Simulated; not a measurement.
Defect: interstitial Li in LaNbO4 (C2/c), charge state +1. Method: PBE, PAW (plane waves to 420 eV).

96-site cell at the relaxed PBE lattice, the Γ point alone, smearing 0.01 eV, spin-restricted, no finite-size correction. No zero-point or tunnelling terms. Spin-orbit coupling is left out. The charge state is imposed; whether it is stable for some Fermi level was not computed. Sites that were not tried may lie lower.

Barriers: single points on a 2×2×2 k-point mesh shifted by half a step at the bands' geometries.

Relaxed starting cell (atoms counted from 1):

```xyz
97
Lattice="15.3323 0.0000 -0.4754 0.0000 11.7395 0.0000 -7.4021 0.0000 7.9284" Properties=species:S:1:pos:R:3 pbc="T T T"
La     1.1091    10.3144     2.8352
La    -2.6965    10.3130     6.8228
La     8.6913    10.2728     2.6020
La     5.0546    10.2727     6.5778
La    -0.9042     7.3601     1.0243
La    -4.6537     7.3620     4.9606
La     6.7199     7.3598     0.7014
La     3.0660     7.3625     4.6958
Nb    -2.7915    10.2516     3.0063
Nb    -6.4956    10.3277     6.9389
Nb     4.9072    10.3241     2.7182
Nb     1.2051    10.2496     6.6509
Nb     2.9064     7.3205     0.8637
Nb    -0.7946     7.6521     4.8259
Nb    10.5741     7.3988     0.6242
Nb     6.8722     7.2901     4.5899
O      4.5109    11.3253     1.1743
O      0.8615    11.3204     5.1579
O     12.2269    11.2528     0.9778
O      8.4473    11.2782     4.8925
O      3.3022     6.3330     2.4160
O     -0.4247     6.4445     6.2107
O     10.9130     6.3666     2.1547
O      7.2461     6.3255     6.1640
O      1.3025    11.3282     0.5562
O     -2.4476    11.3186     4.5023
O      8.9261    11.2515     0.2738
O      5.3004    11.2770     4.2865
O     -1.1603     6.4429     3.4415
O     -4.8854     6.3323     7.2385
O      6.5040     6.3239     3.0159
O      2.8359     6.3639     7.0233
O      3.3981     9.2960     3.1045
O     -0.3755     9.2390     6.9192
O     10.9659     9.2776     2.8430
O      7.3319     9.2998     6.8977
O      4.4239     8.3338     0.4532
O      0.8636     8.4787     4.4557
O     12.1482     8.3658     0.2936
O      8.3810     8.3219     4.2022
O     -1.2139     9.2354     2.7423
O     -4.9893     9.2953     6.5552
O      6.4129     9.2975     2.2827
O      2.7799     9.2748     6.3377
O      1.3886     8.3329     1.2759
O     -2.4544     8.4730     5.2035
O      8.9994     8.3647     0.9573
O      5.3626     8.3217     4.9774
La    -2.9115     4.3900     2.8920
La    -6.4821     4.4110     6.9370
La     4.9003     4.4106     2.7211
La     1.3289     4.3885     6.7635
La     2.9091     1.4848     0.8648
La    -0.7905     1.4856     4.8302
La    10.5764     1.4197     0.6262
La     6.8759     1.4741     4.5912
Nb     1.0962     4.3907     2.8259
Nb    -2.6777     4.3872     6.8325
Nb     8.6789     4.4525     2.6047
Nb     5.0729     4.4533     6.5756
Nb    -0.9169     1.4533     1.0066
Nb    -4.6484     1.4497     4.9415
Nb     6.7372     1.4555     0.7234
Nb     3.0676     1.4514     4.7167
O      0.6957     5.4395     1.3350
O     -3.0189     5.3450     5.2616
O      8.2922     5.4107     1.0314
O      4.6679     5.4241     5.0215
O     -0.5006     0.5051     2.5710
O     -4.2890     0.4603     6.4961
O      7.0909     0.4739     2.2819
O      3.4717     0.4827     6.2779
O      5.1255     5.4367     0.3942
O      1.4402     5.3483     4.3959
O     12.8591     5.4127     0.2202
O      9.0864     5.4201     4.1598
O      2.7026     0.4625     3.1634
O     -1.0853     0.5059     7.0906
O     10.2793     0.4823     2.9039
O      6.6605     0.4728     6.8996
O     -0.5361     3.5796     3.3657
O     -4.2149     3.3875     7.2074
O      7.1795     3.4089     2.9791
O      3.5551     3.4336     6.9999
O      0.5826     2.5406     0.7095
O     -3.1256     2.4709     4.5654
O      8.2773     2.4334     0.3044
O      4.5877     2.4721     4.3210
O      2.6326     3.3901     2.4524
O     -1.0449     3.5781     6.2924
O     10.1974     3.4343     2.1783
O      6.5737     3.4117     6.2004
O      5.2372     2.5425     1.0206
O      1.5447     2.4710     5.0935
O     12.8765     2.4349     0.9455
O      9.1658     2.4724     4.8602
Li    -0.7952     4.9911     4.8293
```
Cell charge +1.

End state 1 differs by these moves (Å; atoms that move under 0.08 Å are left out):

| atom | element | Δx | Δy | Δz |
|---|---|---|---|---|
| 4 | La | -0.05 | 0.08 | -0.01 |
| 5 | La | -0.18 | 0.02 | -0.12 |
| 8 | La | 0.09 | 0.02 | 0.08 |
| 9 | Nb | -0.03 | 0.07 | -0.06 |
| 14 | Nb | -0.05 | -0.27 | 0.01 |
| 15 | Nb | -0.07 | -0.08 | -0.01 |
| 18 | O | -0.11 | -0.06 | -0.06 |
| 19 | O | -0.12 | 0.03 | -0.07 |
| 21 | O | -0.03 | 0.09 | -0.01 |
| 22 | O | -0.02 | -0.11 | 0.12 |
| 29 | O | -0.03 | -0.02 | -0.17 |
| 32 | O | -0.11 | -0.01 | -0.05 |
| 38 | O | -0.08 | -0.29 | -0.16 |
| 39 | O | -0.12 | -0.03 | -0.10 |
| 41 | O | -0.08 | 0.06 | -0.17 |
| 42 | O | 0.00 | -0.07 | 0.09 |
| 44 | O | -0.08 | 0.06 | -0.09 |
| 45 | O | -0.10 | -0.14 | 0.10 |
| 46 | O | 0.07 | -0.09 | 0.01 |
| 49 | La | 0.09 | 0.02 | 0.08 |
| 52 | La | -0.18 | 0.02 | -0.12 |
| 55 | La | -0.05 | 0.08 | -0.01 |
| 57 | Nb | -0.05 | -0.27 | 0.01 |
| 60 | Nb | -0.07 | -0.08 | -0.01 |
| 64 | Nb | -0.03 | 0.07 | -0.06 |
| 65 | O | -0.02 | -0.11 | 0.12 |
| 66 | O | -0.03 | 0.09 | -0.01 |
| 69 | O | -0.11 | -0.06 | -0.06 |
| 72 | O | -0.12 | 0.03 | -0.07 |
| 74 | O | -0.03 | -0.02 | -0.17 |
| 75 | O | -0.11 | -0.01 | -0.05 |
| 81 | O | -0.08 | -0.29 | -0.16 |
| 84 | O | -0.12 | -0.03 | -0.10 |
| 89 | O | 0.07 | -0.09 | 0.01 |
| 90 | O | -0.10 | -0.14 | 0.10 |
| 93 | O | 0.00 | -0.07 | 0.09 |
| 94 | O | -0.08 | 0.06 | -0.17 |
| 95 | O | -0.08 | 0.06 | -0.09 |
| 97 | Li | 1.84 | 1.79 | -1.99 |

**Question.** Give the forward and backward barriers to end state 1 at the level PBE, PAW.

**Answer.** forward 1.37 eV, backward 1.37 eV; at the saddle point atom 97 has neighbours O at 1.76, O at 1.77 Å. The saddle point's order was not checked.
